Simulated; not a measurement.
**NaOH, pressure series**

Consider NaOH (space group P2_1/m, No. 11; a = 3.405 Å, b = 3.371 Å, c = 5.698 Å, α = 90.00°, β = 107.23°, γ = 90.00°; layered, stacked along the Cartesian z axis).

Cell and atoms are relaxed at each pressure.

Level of theory: PBEsol, no spin-orbit coupling.

| variant | band gap | density |
|---|---|---|
| base | 2.99 eV | 2.13 g/cm³ |
| pressure −1 GPa | 2.82 eV | 2.02 g/cm³ |
| pressure 0.3 GPa | 3.03 eV | 2.15 g/cm³ |
| pressure 0.7 GPa | 3.08 eV | 2.18 g/cm³ |
| pressure 1.5 GPa | 3.16 eV | 2.23 g/cm³ |
| pressure 5 GPa | 3.81 eV | 2.49 g/cm³ |
| pressure 7.5 GPa | 4.01 eV | 2.59 g/cm³ |
| pressure 10 GPa | 4.19 eV | 2.67 g/cm³ |

Load acts through the strain it causes; cell and atoms are relaxed under it. No phonon test of stability was made. No other phases were tried under pressure. No dispersion term is included in the PBEsol runs.
